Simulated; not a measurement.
Consider the following.

End structure of a thin Te film, cut from trigonal Te as a (11-20) slab in its 1x1 cell. On relaxing, the film left the trigonal structure even in its middle and its two faces became alike, so it doesn't stand for a surface of bulk Te:

```
CELL_PARAMETERS angstrom
      5.96961     0.00000     0.00000
      0.00000     7.47357     0.00000
      0.00000     0.00000    27.50000
ATOMIC_POSITIONS crystal
  Te 0.33307 0.63393 0.30620
  Te 0.66693 0.36607 0.30620
  Te 0.00000 0.00000 0.31589
  Te 0.32858 0.14519 0.38383
  Te 0.67142 0.85481 0.38383
  Te 0.00000 0.50000 0.37838
  Te 0.33591 0.64355 0.45737
  Te 0.66409 0.35645 0.45737
  Te 0.00000 0.00000 0.46180
  Te 0.33591 0.14357 0.53884
  Te 0.66409 0.85643 0.53884
  Te 0.00000 0.50000 0.53441
  Te 0.32864 0.64520 0.61239
  Te 0.67136 0.35480 0.61239
  Te 0.00000 0.00000 0.61783
  Te 0.33305 0.13390 0.69002
  Te 0.66695 0.86610 0.69002
  Te 0.00000 0.50000 0.68032
```

Set-up: 18 atoms, 11.1 Å thick at the start; mesh 7x5x1; 0.1 eV smearing; dipole correction on; all atoms relaxed; start symmetry kept, larger cells not searched; no spin, no spin-orbit, no U.

What is the computed work function of the top face (PBE with D3(BJ) dispersion)?

4.67 eV
